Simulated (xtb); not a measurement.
xtb 6.7.1, GFN2-xTB: Ta(NMe)(OiPr)2(NH2) (C[N]=[Ta]([NH2])([O]C(C)C)[O]C(C)C), 31 atoms. The geometry is a generated start, not checked to be a minimum at this level.

```yaml
method: GFN2-xTB
"--acc": 1 (default)
"--etemp (K)": 300 (default)
detailed input (--input): "none: ANC optimiser, Lindh (1995) Hessian, microcycle=20, maxdispl=1.0, hlow=0.01 (default)"
basis_functions: 73
valence_electrons: 74
```

Charge 0 and multiplicity 1 are set for this test and not shown to be the ground state.

The structure is relaxed from this start with --opt LEVEL for the levels crude, sloppy, loose, lax, normal, tight, vtight, extreme, once each. Up to the end of the extreme run atoms move by at most 3.6 Å along an axis.

### Question
Which level is enough to come within 1 meV of the tightest end point?

### Answer
normal: 149 cycles against 186, ending 0.32 meV above.

```csv
level,cycles,energy above the extreme run (meV),gradient norm (eV/Å)
crude,1,140,0.11
sloppy,1,140,0.11
loose,1,140,0.11
lax,1,140,0.11
normal,149,0.32,0.036
tight,153,0.18,0.011
vtight,162,0.072,0.0028
extreme,186,—,0.0022
```
